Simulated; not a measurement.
Mg2Ge under load (space group I4/mmm), r2SCAN with spin-orbit coupling, rigid bands. Condition of this run: uniaxial stress zz = -2 GPa (compression positive) (the target of the relaxation). Band gap 0.33 eV, N_c = 7.68e18 cm⁻³ and N_v = 9.50e18 cm⁻³ at 300 K, conductivity masses along z (a = (0.00, 3.18, 3.24) Å; b = (3.18, 0.00, 3.24) Å; c = (3.18, 3.18, 0.00) Å) of 0.227 mₑ (electrons) and 0.503 mₑ (holes). Take k_BT = 0.02585 eV.

### Question
What built-in voltage has an abrupt junction with N_A = 1e16 and N_D = 1e18 cm⁻³, all dopants ionised, if intrinsic carriers are neglected? Does neglecting them hold here?

### Answer
V_bi = E_g/e − (k_BT/e) ln(N_c N_v/(N_A N_D)) = 0.33 − 0.02585 × 8.90 = 0.10 V, for the computed gap. Neglecting them doesn't hold on the p side: the intrinsic density at this gap, 1.59e16 cm⁻³ at 300 K, exceeds N_A, so there are more holes than acceptors and the true built-in voltage is somewhat higher.

### Question
A film of it is 8 nm thick, with its normal along the direction named. Estimate the confinement energies in an infinite well.

### Answer
ħ²π²/(2m t²) = 0.376 eV·nm²/(m/mₑ × t²) gives 25.9 meV for electrons and 11.7 meV for holes, so the gap would widen to about 0.37 eV. Finite barriers and nonparabolic bands lower this, and with several valleys or bands the heaviest mass along the normal sets the lowest level, not this average.

### Question
What thermal injection velocity √(2k_BT/πm) limits a ballistic channel along the direction named?

### Answer
1.13e7 cm/s for electrons and 7.59e6 cm/s for holes, a ratio of √(m_h/m_e) = 1.49, for dilute carriers.

Rigid bands with the computed gap; masses take one relaxation time for all states.
